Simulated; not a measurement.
Strongest site found for several adsorbates on tetragonal MoSi2 (001) (Si on top).

Host crystal: tetragonal MoSi2, a metal or without a clear band gap (PBE).

Level of theory: PBE (plane waves to 420 eV, PAW).

Counted are starts at which the adsorbate stayed whole and on top. Thin slabs; no dispersion, zero-point or thermal terms; negative values mean binding.

```tsv
adsorbate, area an adsorbate	reference	bonded to	E_ads (eV)	shortest bond to the host (Å)
O, 41 Å²	½ O2(g)	2 Si	…	1.77
O, 10 Å²	½ O2(g)	2 Si	…	…
H, 41 Å²	½ H2(g)	Si	-0.49	1.50
N, 41 Å²	½ N2(g)	2 Mo + 2 Si	-0.60	1.74
Cu, 41 Å²	an atom of fcc Cu	2 Mo + 2 Si	0.55	…
H, 10 Å²	½ H2(g)	Si	-0.50	1.50
```

**Question.** Fill in the missing entries.

**Answer.** 
- O, 41 Å², E_ads (eV): -2.71
- O, 10 Å², E_ads (eV): -2.57
- O, 10 Å², shortest bond to the host (Å): 1.81
- Cu, 41 Å², shortest bond to the host (Å): 2.21
